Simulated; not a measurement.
Start of a relaxation of a one-dimensional SrTe body, 8 atoms a period:

```yaml
crystal:
  lattice:
    - [14.50000, 0.00000, 0.00000]
    - [0.00000, 14.50000, 0.00000]
    - [0.00000, 0.00000, 6.50880]
  atoms:
    - { symbol: Sr, position: [0.38778, 0.38778, 0.00000] }
    - { symbol: Te, position: [0.38778, 0.38778, 0.50000] }
    - { symbol: Te, position: [0.38778, 0.61222, 0.00000] }
    - { symbol: Sr, position: [0.38778, 0.61222, 0.50000] }
    - { symbol: Te, position: [0.61222, 0.38778, 0.00000] }
    - { symbol: Sr, position: [0.61222, 0.38778, 0.50000] }
    - { symbol: Sr, position: [0.61222, 0.61222, 0.00000] }
    - { symbol: Te, position: [0.61222, 0.61222, 0.50000] }
```

Computed with PBE (plane waves to 420 eV, PAW). Mesh 1×1×48. No spin polarisation. Periodic along z alone, with about 11 Å of vacuum beside it. A hypothetical model. Values not marked SOC lack spin–orbit coupling. Fermi–Dirac width 0.02 eV. Atoms and the period are free.

### Question
What does it relax into, and how much energy is released?

### Answer
The free energy falls by 0.348 eV a period.

```yaml
crystal:
  lattice:
    - [14.50000, 0.00000, 0.00000]
    - [0.00000, 14.50000, 0.00000]
    - [0.00000, 0.00000, 6.41002]
  atoms:
    - { symbol: Sr, position: [0.39692, 0.39692, 0.00000] }
    - { symbol: Te, position: [0.37835, 0.37835, 0.50000] }
    - { symbol: Te, position: [0.37835, 0.62165, 0.00000] }
    - { symbol: Sr, position: [0.39692, 0.60308, 0.50000] }
    - { symbol: Te, position: [0.62165, 0.37835, 0.00000] }
    - { symbol: Sr, position: [0.60308, 0.39692, 0.50000] }
    - { symbol: Sr, position: [0.60308, 0.60308, 0.00000] }
    - { symbol: Te, position: [0.62165, 0.62165, 0.50000] }
```
